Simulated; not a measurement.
Take MgB₂ (space group P6/mmm, No. 191; a = 3.075 Å, c = 3.525 Å; relaxed with 0.1 eV smearing) as the base. Axes: x lies along a and z along c of the hexagonal cell.

All numbers come from PBE (PAW; 420 eV plane waves; no SOC).

Modification: a pure shear with ε_xz = ε_zx = 0.0171; the atoms relax in the strained cell.

Question: Predict the stress tensor and what it implies for the stiffness.

Answer: Stress of the strained cell less that of the base (GPa, compression positive):
```
    0.1     0.0    -2.5
    0.0     0.0     0.0
   -2.5     0.0     0.3
```

Then −Δσ/γ with γ = 2ε = 0.0342 gives secant stiffness values (nonlinear terms included at this strain): C55 ≈ 72 GPa.

Stability against distortions was not tested. All final runs are without spin polarisation.
